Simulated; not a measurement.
```yaml
crystal:
  lattice:
    - [0.00000, 6.26502, 6.26502]
    - [6.21831, 0.00000, 6.26502]
    - [6.21831, 6.26502, 0.00000]
  atoms:
    - { symbol: Mg, position: [0.01093, 0.98907, 0.98907] }
    - { symbol: Mg, position: [0.98907, 0.01093, 0.51093] }
    - { symbol: Mg, position: [0.98907, 0.51093, 0.01093] }
    - { symbol: Mg, position: [0.01093, 0.48907, 0.48907] }
    - { symbol: Mg, position: [0.51093, 0.98907, 0.98907] }
    - { symbol: Mg, position: [0.48907, 0.01093, 0.51093] }
    - { symbol: Mg, position: [0.48907, 0.51093, 0.01093] }
    - { symbol: Mg, position: [0.51093, 0.48907, 0.48907] }
    - { symbol: Te, position: [0.12500, 0.12500, 0.12500] }
    - { symbol: Se, position: [0.12500, 0.12500, 0.62500] }
    - { symbol: Se, position: [0.12500, 0.62500, 0.12500] }
    - { symbol: Te, position: [0.12500, 0.62500, 0.62500] }
    - { symbol: Te, position: [0.62500, 0.12500, 0.12500] }
    - { symbol: Se, position: [0.62500, 0.12500, 0.62500] }
    - { symbol: Se, position: [0.62500, 0.62500, 0.12500] }
    - { symbol: Te, position: [0.62500, 0.62500, 0.62500] }
```

The mixing enthalpy is taken against the end members in the zinc blende type (which need not be the stable form of MgSe and MgTe), relaxed in the same cell and mesh.

The numbers are results of PBE (plane waves to 420 eV, PAW), not measurements. Spin–orbit coupling is left out; with elements this heavy it can move edges by tenths of an eV. Its k-point mesh 4×4×4, Fermi–Dirac width 0.01 eV.

### Question
Give the composition and order of this alloy cell, and its volume, bond lengths, mixing enthalpy and gap.

### Answer
A 16-atom cell of Mg(Se,Te) started in the zinc blende structure, site fractions Se 0.500, Te 0.500, short-range order -0.33 among the nearest mixed sites of the first mixed sublattice (0 is random, a negative value favours unlike neighbours), space group P-4m2 at the end, an ordered arrangement that its symmetry holds.
```
Property                                                                                               Result
----------------------------------------------------------  -------------------------------------------------
volume per atom                                                                                      30.51 Å³
Mg–Se bonds (within 1.22 times the sum of covalent radii)        2.630 Å on average, from 2.630 to 2.630 (16)
Mg–Te bonds (within 1.22 times the sum of covalent radii)        2.786 Å on average, from 2.786 to 2.786 (16)
mixing enthalpy per site of the mixed sublattice                                                       38 meV
departure of the mean lattice parameter from Vegard's line  under 0.15 %, inside the noise of the relaxations
PBE gap over the mesh and listed points off it                                                        1.95 eV
```
